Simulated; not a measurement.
**MgTe: biaxial strain −0.83 %, plane normal [111], relaxed out of plane**

Consider MgTe in the zinc blende structure (space group F-43m, No. 216; a = 6.5094 Å). Axes: x, y, z lie along the cube axes.

Now apply this change: biaxial strain −0.83 %, plane normal [111], relaxed out of plane (Cartesian); in-plane vectors clamped, the third vector and the atoms free.

Method: PBE/PAW, no spin-orbit coupling. k-mesh 9×9×9 (Γ-centred); smearing 0.05 eV (Fermi–Dirac).

The space group changes from F-43m (No. 216) to R3m (No. 160) and the energy rises by 0.9 meV/atom. The pressure (mean of the normal stresses, compression positive) increases by 0.36 GPa (-0.01 GPa → 0.35 GPa) and the band gap increases by 0.01 eV to 2.34 eV. The gap character remains direct at Γ and the valence-band top at Γ (three highest levels, from the VBM) goes from 0.00, 0.00, 0.00 eV to 0.00, 0.00, -0.09 eV. The valley order (the lowest conduction-band minima on the path, energy above the VBM, named in the base's zone) becomes Γ 2.34 eV; X along [100] 2.84 eV; L along [1-11] 3.14 eV; L along [111] 3.24 eV (base: Γ 2.33 eV; X along ⟨100⟩ 2.88 eV; L along ⟨111⟩ 3.17 eV) and the out-of-plane strain amounts to +0.63 %. The ratio −ε⊥/ε∥ comes out as 0.76 and the mean in-plane stress (compression positive) is +0.5 GPa.

With Te present, leaving out spin-orbit coupling can change the band edges. Stability against distortions was not tested. k-point labels follow each cell's own Brillouin zone.
